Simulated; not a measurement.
Consider CsPbBr$_{3}$ in the cubic perovskite structure (space group Pm-3m, No. 221; a = 5.8721 Å). Axes: x, y, z lie along the cube axes.

One thing is altered: the cell is stretched by 4.18 % along x with no lateral relaxation; the atoms relax in the strained cell.

Levels (PAW): PBEsol (420 eV, no spin-orbit coupling); r2SCAN (500 eV, spin-orbit coupling left out); HSE06 (420 eV, no spin-orbit coupling).

One geometry, relaxed with PBEsol, under each level:

| level | band gap | lowest conduction level above the VBM at special points | pressure |
|---|---|---|---|
| PBEsol | 1.41 eV | A 1.41 eV; R 1.98 eV; M 2.10 eV; Z 2.49 eV | -0.72 GPa |
| r2SCAN | 1.87 eV | A 1.87 eV; R 2.42 eV; M 2.56 eV; Z 2.93 eV | -0.08 GPa |
| HSE06 | 2.11 eV | A 2.11 eV; R 2.69 eV; M 2.81 eV; Γ 3.84 eV | – |

Single points use the geometry relaxed with PBEsol. Their cutoffs differ, which shifts pressures a little. The hybrid gap comes from the SCF mesh plus the semilocal run's edge points and a few special points and is an upper bound. With Pb present, leaving out spin-orbit coupling can change the band edges. No phonon test of stability was made. Many cubic perovskites are stable only at high temperature; tilts and polar distortions were not tested. This is not the structure that CsPbBr3 has at room temperature and ambient pressure. k-point labels follow each cell's own Brillouin zone.
